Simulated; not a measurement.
A set of cells, compared by their band gap.

Cell A: CaF2 (fluorite, Fm-3m), 3 atoms in the cell, k-point mesh 10×10×10 on the run's own vectors.
```
CaF2
1.0
    0.00000     2.75589     2.75589
    2.75589     0.00000     2.75589
    2.75589     2.75589     0.00000
Ca F
1 2
Direct
  0.00000   0.00000   0.00000
  0.75000   0.75000   0.75000
  0.25000   0.25000   0.25000
```

Cell B: CeO2 (fluorite, Fm-3m), 3 atoms in the cell; spin state with PBE: no moments, k-point mesh 10×10×10 on the run's own vectors.
```xyz
3
Lattice="0.0000 2.7322 2.7322 2.7322 0.0000 2.7322 2.7322 2.7322 0.0000" Properties=species:S:1:pos:R:3 pbc="T T T"
Ce     0.0000     0.0000     0.0000
O      1.3661     1.3661     1.3661
O      4.0983     4.0983     4.0983
```

Cell C: ZrO2 (fluorite, Fm-3m), 3 atoms in the cell, k-point mesh 12×12×12 on the run's own vectors.
```
ZrO2
1.0
    0.00000     2.55794     2.55794
    2.55794     0.00000     2.55794
    2.55794     2.55794     0.00000
Zr O
1 2
Direct
  0.00000   0.00000   0.00000
  0.25000   0.25000   0.25000
  0.75000   0.75000   0.75000
```

Plane-wave PAW calculations with the program, its default PAW set, cutoff 420 eV, 500 eV for r2SCAN. The structures are at rest with PBE; other levels are single points on them. Cubic ZrO2 is the high-temperature phase, held here by its symmetry; the stable form at room temperature is monoclinic. Neutral cells; Fermi-Dirac smearing of at most 0.05 eV in the solids, energies taken to zero width. The lattices are those relaxed with PBE, so at other levels the solids can be strained, which adds to the spread. Spin-orbit coupling is left out. Runs with 4f elements can settle in higher electronic states, so these values are less sure. A dispersion term ran beside these levels; it doesn't touch the electrons. Gaps are highest filled to lowest empty Kohn-Sham level on the run's k-point mesh, states of defects and surfaces included; edges off the mesh make the true gap smaller, and under 0.08 eV counts as none.

Q: Give the band gap (eV) at the level r2SCAN, cell by cell.

A: 
```csv
system,r2SCAN
A,7.80 (indirect)
B,2.18
C,3.84 (indirect)
```

With r2SCAN the value is lowest for B and highest for A.

Q: Does the picture change with the functional?

A: 
| cell | PBE |
|---|---|
| A | 7.14 (indirect) |
| B | 1.92 |
| C | 3.32 (indirect) |

With PBE the value is lowest for B and highest for A.
